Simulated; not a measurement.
CsPbCl3, response to strain

Take CsPbCl₃ in the cubic perovskite structure (space group Pm-3m, No. 221) as the base.

```xyz
5
Lattice="5.5209 0.0000 0.0000 0.0000 5.5209 0.0000 0.0000 0.0000 5.5209" Properties=species:S:1:pos:R:3 pbc="T T T"
Cs     0.0000     0.0000     0.0000
Pb     2.7604     2.7604     2.7604
Cl     2.7604     0.0000     2.7604
Cl     0.0000     2.7604     2.7604
Cl     2.7604     2.7604     0.0000
```

Cartesian axes are those of the cell as printed.

Strains are applied to the cell and any free atomic positions relax.

Level of theory: LDA, spin-orbit coupling left out.

Notes on the quantities. energy relative to the base: free energy F.

| change | energy relative to the base | band gap | volume per atom |
|---|---|---|---|
| base | 0 meV/atom | 1.53 eV | 33.65 Å³ |
| tensor shear ε_xy = +1.67 % | +0.5 meV/atom | 1.45 eV | 33.65 Å³ |
| tensor shear ε_xy = +2.00 % | +0.7 meV/atom | 1.44 eV | 33.64 Å³ |
| tensor shear ε_xy = +1.00 % | +0.2 meV/atom | 1.48 eV | 33.65 Å³ |
| tensor shear ε_xy = +0.67 % | +0.1 meV/atom | 1.50 eV | 33.65 Å³ |
| tensor shear ε_xy = +0.33 % | 0.0 meV/atom | 1.51 eV | 33.65 Å³ |
| tensor shear ε_xy = +1.33 % | +0.3 meV/atom | 1.47 eV | 33.65 Å³ |

With Pb present, leaving out spin-orbit coupling can change the band edges. Stability against distortions was not tested. Many cubic perovskites are stable only at high temperature; tilts and polar distortions were not tested. This is not the structure that CsPbCl3 has at room temperature and ambient pressure.
